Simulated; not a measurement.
```
C
1.0
   26.24541     0.00000     0.00000
   13.12270    12.37220    -1.26273
    0.00000     0.00000     2.52547
C
144
Direct
  0.08160   0.00136   0.41678
  0.01942   0.12620   0.51044
  0.05344   0.16891   0.55318
  0.99177   0.29350   0.62613
  0.99972   0.99963   0.91689
  0.93736   0.12446   0.01146
  0.97132   0.16728   0.03462
  0.90945   0.29200   0.10721
  0.94360   0.33468   0.13856
  0.88174   0.45940   0.19101
  0.86138   0.33300   0.62771
  0.79951   0.45771   0.67984
  0.24520   0.00463   0.51229
  0.18473   0.12787   0.59910
  0.22129   0.16680   0.69212
  0.16001   0.29126   0.75191
  0.16322   0.00318   0.94178
  0.10156   0.12772   0.03696
  0.13623   0.16952   0.10422
  0.07500   0.29366   0.17492
  0.11083   0.33374   0.24828
  0.04955   0.45820   0.30807
  0.02641   0.33547   0.67861
  0.96474   0.46015   0.73229
  0.41720   0.99810   0.74127
  0.35483   0.12308   0.76948
  0.38909   0.16560   0.80918
  0.32723   0.29032   0.86164
  0.33223   0.99890   0.15786
  0.27087   0.12378   0.20271
  0.30609   0.16485   0.26790
  0.24442   0.28953   0.32158
  0.27906   0.33150   0.37406
  0.21739   0.45609   0.44701
  0.19583   0.33134   0.82527
  0.13460   0.45548   0.89597
  0.16928   0.49728   0.96323
  0.10761   0.62182   0.05841
  0.14109   0.66487   0.11133
  0.07826   0.79002   0.22769
  0.08611   0.49713   0.40109
  0.02564   0.62037   0.48789
  0.05951   0.66306   0.57951
  0.99748   0.78797   0.71406
  0.02999   0.83141   0.76218
  0.96625   0.95647   0.89547
  0.94847   0.82963   0.25356
  0.88374   0.95467   0.44330
  0.58160   0.00136   0.77226
  0.51942   0.12621   0.80345
  0.55344   0.16891   0.80342
  0.49177   0.29350   0.85505
  0.49972   0.99963   0.27042
  0.43736   0.12446   0.30069
  0.47132   0.16729   0.32035
  0.40945   0.29200   0.37248
  0.44360   0.33469   0.38382
  0.38174   0.45941   0.45609
  0.36138   0.33300   0.89298
  0.29951   0.45771   0.96557
  0.33347   0.50054   0.98873
  0.27111   0.62537   0.08330
  0.30458   0.66853   0.10472
  0.24085   0.79359   0.23801
  0.25141   0.49880   0.48975
  0.18923   0.62364   0.58341
  0.22271   0.66671   0.61848
  0.15953   0.79184   0.73347
  0.19258   0.83498   0.77250
  0.12975   0.96013   0.88886
  0.11130   0.83316   0.26672
  0.04812   0.95829   0.38171
  0.74520   0.00463   0.68003
  0.68473   0.12787   0.71646
  0.72129   0.16680   0.66238
  0.66001   0.29126   0.72705
  0.66322   0.00318   0.24909
  0.60156   0.12771   0.27844
  0.63623   0.16952   0.25299
  0.57500   0.29366   0.30643
  0.61083   0.33374   0.27315
  0.54955   0.45820   0.33781
  0.52641   0.33547   0.84454
  0.46474   0.46015   0.91555
  0.49996   0.50122   0.89144
  0.43861   0.62610   0.97146
  0.47635   0.66310   0.86077
  0.42124   0.78171   0.82966
  0.41600   0.50193   0.45891
  0.35363   0.62690   0.55567
  0.38710   0.67033   0.55689
  0.32236   0.79537   0.74662
  0.34960   0.84330   0.86045
  0.29448   0.96191   0.01017
  0.27335   0.83703   0.28612
  0.21132   0.96194   0.42068
  0.91720   0.99810   0.44452
  0.85483   0.12307   0.54128
  0.88909   0.16559   0.54410
  0.82723   0.29031   0.61637
  0.83223   0.99890   0.02873
  0.77087   0.12378   0.10876
  0.80609   0.16485   0.08464
  0.74442   0.28953   0.15565
  0.77906   0.33150   0.14514
  0.71739   0.45609   0.19678
  0.69583   0.33134   0.69377
  0.63460   0.45548   0.74721
  0.66928   0.49729   0.72176
  0.60761   0.62182   0.75111
  0.64109   0.66487   0.74124
  0.57826   0.79002   0.75002
  0.58610   0.49713   0.28373
  0.52563   0.62037   0.32017
  0.55951   0.66307   0.27125
  0.49748   0.78798   0.26160
  0.52998   0.83141   0.25692
  0.46625   0.95647   0.24870
  0.44847   0.82964   0.76376
  0.38373   0.95468   0.69906
  0.83347   0.50054   0.69951
  0.77111   0.62537   0.72977
  0.80458   0.66853   0.75150
  0.74085   0.79359   0.74328
  0.75141   0.49879   0.19674
  0.68923   0.62364   0.22793
  0.72271   0.66671   0.23593
  0.65953   0.79184   0.24606
  0.69258   0.83498   0.25017
  0.62975   0.96013   0.25895
  0.61130   0.83316   0.75413
  0.54813   0.95829   0.76427
  0.99997   0.50122   0.79748
  0.93861   0.62610   0.84233
  0.97636   0.66309   0.99001
  0.92124   0.78170   0.13973
  0.91600   0.50192   0.23071
  0.85363   0.62690   0.25892
  0.88710   0.67032   0.30113
  0.82237   0.79536   0.23644
  0.84960   0.84329   0.17055
  0.79448   0.96190   0.13943
  0.77335   0.83702   0.73860
  0.71132   0.96193   0.72895
```

Relaxed with PBE.

**Question.** Which line defects does this cell hold, and where do they run?

**Answer.** C (diamond structure), 1/2<110> screw dipole: two lines along the third cell vector, Burgers vector (0.00, 0.00, 2.53) Å and its opposite, glide plane {111}, near (x, y) = (34, 11) Å and (21, 11) Å.
